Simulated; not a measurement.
The slab is Si(100) 2x1 dimer surface, one row of 4 dimers, 5 layers, bottom layer H-capped and fixed, every top atom capped by H; cell 7.7 x 15.3 Å; about 5 Å thick over the host's atoms, 24 atoms held; the lower dihydride is canted and the layers over it are shifted sideways by a few tenths of an Å, alike in all states. These are PBE-D3(BJ) (plane waves to 420 eV, PAW) values and carry that method's errors. Sampling: 2x1x1 k points. The slab states were run without spin polarisation. Results hold for this slab, coverage and mesh. All energies are electronic energies at 0 K, without vibrations. Each state was relaxed from one prepared geometry.

One HF a cell is brought to Si(100)-2x1:H. Relaxed result near the molecule:

```csv
atom,x (Å),y (Å),z (Å)
Si(33),1.690,12.145,7.564
H(61),1.111,8.277,9.012
H(62),1.143,12.145,8.981
H(63),4.608,12.143,9.009
F(p0),2.487,10.411,10.415
H(p1),1.998,11.081,9.965
```

What is the adsorption energy against the free HF and the slab before, and how much of it is dispersion?

-0.18 eV (negative: bound); the D3 term gives -0.08 eV of it. Its closest contacts to the rest of the cell: H(p1)...H(62) 1.68 Å, F(p0)...H(62) 2.62 Å, H(p1)...Si(33) 2.64 Å.
